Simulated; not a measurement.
Given:

```yaml
crystal:
  lattice:
    - [3.22923, 0.00000, 0.00000]
    - [-1.61462, 2.79660, 0.00000]
    - [0.00000, 0.00000, 5.82223]
  atoms:
    - { symbol: Zn, position: [0.00000, 0.00000, 0.75000] }
    - { symbol: Zn, position: [0.00000, 0.00000, 0.25000] }
    - { symbol: O, position: [0.33333, 0.66667, 0.25000] }
    - { symbol: O, position: [0.66667, 0.33333, 0.75000] }
```

All values below come from r2SCAN, rigid bands (plane waves, PAW, scalar-relativistic). Condition of this run: functional r2SCAN on the same cell. Geometry: cell and atoms relaxed with PBEsol+d3bj.

Task: What conductivity effective mass do dilute electrons have at 300 K?

Result: 0.177 (x), 0.177 (y), 0.39 (z) mₑ.

Task: And the band gap?

Result: 1.09 eV at this level; semilocal functionals usually fall short of the measured gap.

Rigid bands, one relaxation time for all states, no polarons. Spin-orbit coupling is left out; where it splits the top of the valence band it changes the hole mass and lowers the gap somewhat. Geometry: cell and atoms relaxed with PBEsol+D3(BJ).

ZnO (P6_3/mmc) is not the form stable at room temperature and pressure; it is a metastable, high-pressure, high- or low-temperature or hypothetical form. PBEsol with a dispersion correction tends to overbind, so the cell can be several per cent short, in bad cases over ten, which shifts the gap and the masses.
